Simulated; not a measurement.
Start from Mg2Sn (space group Fm-3m, No. 225; a = 6.818 Å; relaxed with 0.1 eV smearing). Axes: x, y, z lie along the cube axes.

Calculations: PBE, PAW, 420 eV (no spin-orbit coupling).

Before the change:

- Shortest interatomic distance = 2.952 Å

It is then changed as follows: uniaxial strain ε_zz = +1.50 %, all other strain components held at zero, atoms relaxed at fixed cell.

Task: What does the calculation give for the shortest interatomic distance and energy relative to the base after the change?

Result: The shortest interatomic distance grows by 0.015 Å to 2.967 Å; the energy goes up by 1.3 meV/atom.

Stability against distortions was not tested.
